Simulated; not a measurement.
Take HgSe in the zinc blende structure (space group F-43m, No. 216; a = 6.1333 Å) as the base.

Modification: full substitution Hg → Pb; the structure is relaxed again.

Levels (PAW): PBEsol (420 eV, spin-orbit coupling left out); PBEsol+SOC (420 eV, noncollinear with spin-orbit coupling).

The geometry is relaxed with PBEsol.

| Item | Result |
|---|---|
| PBEsol lowest conduction level above the VBM at special points | X 0.47 eV; K 1.58 eV; U 1.58 eV; Γ 2.03 eV |
| PBEsol smallest direct gap | 1.05 eV |
| PBEsol pressure | 0.00 GPa |
| PBEsol width of the top valence band | 2.13 eV |

**Question.** Predict the lowest conduction level above the VBM at special points, smallest direct gap, pressure and width of the top valence band from PBEsol+SOC.

**Answer.** The lowest conduction level above the VBM at special points becomes X 0.31 eV; K 1.17 eV; U 1.17 eV; Γ 0.79 eV (PBEsol: X 0.47 eV; K 1.58 eV; U 1.58 eV; Γ 2.03 eV); the smallest direct gap falls by 0.17 eV (1.05 eV → 0.88 eV); the pressure goes from zero to -0.07 GPa; the width of the top valence band rises by 0.09 eV (2.13 eV → 2.22 eV).

Single points use the geometry relaxed with PBEsol. Differences between runs with and without spin-orbit coupling are approximate. Spin-orbit coupling, missing from the scalar runs, can matter with Pb. No phonon test of stability was made. As relaxed here, PbSe is a hypothetical phase, not in the database extracts checked. The runs without spin-orbit coupling are not spin-polarised. A zero or small gap of HgSe can be the functional's error rather than a property of the material.
